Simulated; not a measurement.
Li2ZrO3 (C2/c, No. 15)

Computed with r²SCAN (plane waves, PAW).

Settings: plane-wave cutoff 500 eV, 10×10×8 k mesh (along the axes of the cell as run), Fermi–Dirac smearing 0.05 eV, scalar-relativistic PAW data made under PBE.

Cell (relaxed at this level):

```cif
data_Li8O12Zr4
_chemical_formula_sum 'Li8 Zr4 O12'
_space_group_name_H-M_alt 'C2/c'
_space_group_IT_number 15
_space_group_name_Hall '-C 2yc'
_cell_length_a 5.36991
_cell_length_b 9.03430
_cell_length_c 5.39613
_cell_angle_alpha 90.000
_cell_angle_beta 112.018
_cell_angle_gamma 90.000
loop_
_atom_site_label
_atom_site_type_symbol
_atom_site_symmetry_multiplicity
_atom_site_Wyckoff_symbol
_atom_site_fract_x
_atom_site_fract_y
_atom_site_fract_z
_atom_site_occupancy
Li1 Li 4 e 0.00000 0.25864 0.25000 1
Li2 Li 4 e 0.00000 0.57500 0.25000 1
Zr1 Zr 4 e 0.00000 0.09135 0.75000 1
O1 O 4 c 0.25000 0.25000 0.00000 1
O2 O 8 f 0.23095 0.07568 0.51266 1
```
(The calculation used a cell of 12 atoms; values per cell refer to that cell.)

```json
{
  "band_gap": "4.47 eV (on the SCF k mesh)"
}
```

Spin–orbit coupling is not included.

Static lattice: no zero-point or thermal effects.

The program is a first-principles code.
